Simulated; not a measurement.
Surface: Si(111) 1x1 surface, 6 top atoms, 3 bilayers, bottom bilayer H-capped and fixed, every top atom capped by Br; cell 11.5 x 6.6 Å; about 7 Å thick over the host's atoms, 18 atoms held. Level of theory: PBE-D3(BJ) (plane waves to 420 eV, PAW). Sampling: 1x2x1 k points. The slab states were run without spin polarisation. No spin-orbit coupling. Slab thickness, cell and mesh are as stated and are not converged limits. All energies are electronic energies at 0 K, without vibrations. Each state was relaxed from one prepared geometry.

One AlH3 a cell is brought to Si(111):Br. Relaxed result near the molecule:

```
atom    x (Å)  y (Å)   z (Å)
------  -----  -----  ------
Br(30)  3.823  0.099  11.749
Br(31)  5.606  3.510  11.770
Br(46)  7.634  0.054  11.736
Br(47)  9.502  3.355  11.735
Al(a0)  6.408  2.331  14.191
H(a1)   5.755  0.877  14.123
H(a2)   7.995  2.493  14.180
H(a3)   5.501  3.567  14.651
```

Q: What is the energy change on arrival against the free AlH3 and the slab before, and how much of it is dispersion?

A: -0.38 eV (negative: bound); the D3 term gives -0.24 eV of it. Bonds to the surface: Br(31)-Al(a0) 2.81 Å. The molecule and the site stay intact on arrival: the Al-H and Si-Br bonds are kept, and Al only leans on a surface Br through a long, weak contact.

Here AlH3 is the monomer.
